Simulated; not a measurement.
(AlP)6/(GaP)6 zinc blende (001) superlattice on AlP

A (001) superlattice of 6 double layers of AlP and 6 of GaP (both in the zinc blende type), in-plane lattice that of AlP; the cell holds Al6P12Ga6. Offsets are the edge of GaP less that of AlP.

Levels used, each named beside its values: PBE (plane waves to 420 eV, PAW); HSE06 (plane waves to 420 eV, PAW). Geometries and values that name no level are of the first. Scalar-relativistic, without spin–orbit coupling; PBE gaps are too small against experiment. Its k-point mesh 6×6×1, Fermi–Dirac width 0.01 eV. HSE06 ran on meshes of its own (5×5×4); its edges and gaps are taken over the mesh and over extra points off it, mostly where PBE has its edges.

The period comes out as 33.01 Å and the in-plane lattice vector is 3.895 Å. The PBE gap of the superlattice over the mesh and listed points off it is 1.36 eV. The valence offset, GaP less AlP (PBE) comes out as +0.48 eV. The conduction offset, GaP less AlP (PBE) is +0.42 eV and the alignment (PBE) comes out as type II (staggered). The valence offset, GaP less AlP (HSE06 edges on the PBE line-up) comes out as +0.53 eV and the conduction offset, GaP less AlP (HSE06 edges on the PBE line-up) is +0.54 eV. The alignment (HSE06 edges on the PBE line-up) comes out as type II (staggered).

```yaml
crystal:
  lattice:
    - [3.89517, 0.00000, 0.00000]
    - [0.00000, 3.89517, 0.00000]
    - [0.00000, 0.00000, 33.01456]
  atoms:
    - { symbol: Al, position: [0.00000, 0.00000, 0.99994] }
    - { symbol: P, position: [0.50000, 0.00000, 0.04160] }
    - { symbol: Al, position: [0.50000, 0.50000, 0.08328] }
    - { symbol: P, position: [0.00000, 0.50000, 0.12497] }
    - { symbol: Al, position: [0.00000, 0.00000, 0.16665] }
    - { symbol: P, position: [0.50000, 0.00000, 0.20833] }
    - { symbol: Al, position: [0.50000, 0.50000, 0.25002] }
    - { symbol: P, position: [0.00000, 0.50000, 0.29170] }
    - { symbol: Al, position: [0.00000, 0.00000, 0.33339] }
    - { symbol: P, position: [0.50000, 0.00000, 0.37507] }
    - { symbol: Al, position: [0.50000, 0.50000, 0.41673] }
    - { symbol: P, position: [0.00000, 0.50000, 0.45825] }
    - { symbol: Ga, position: [0.00000, 0.00000, 0.50006] }
    - { symbol: P, position: [0.50000, 0.00000, 0.54173] }
    - { symbol: Ga, position: [0.50000, 0.50000, 0.58337] }
    - { symbol: P, position: [0.00000, 0.50000, 0.62503] }
    - { symbol: Ga, position: [0.00000, 0.00000, 0.66668] }
    - { symbol: P, position: [0.50000, 0.00000, 0.70833] }
    - { symbol: Ga, position: [0.50000, 0.50000, 0.74999] }
    - { symbol: P, position: [0.00000, 0.50000, 0.79164] }
    - { symbol: Ga, position: [0.00000, 0.00000, 0.83329] }
    - { symbol: P, position: [0.50000, 0.00000, 0.87493] }
    - { symbol: Ga, position: [0.50000, 0.50000, 0.91661] }
    - { symbol: P, position: [0.00000, 0.50000, 0.95842] }
```
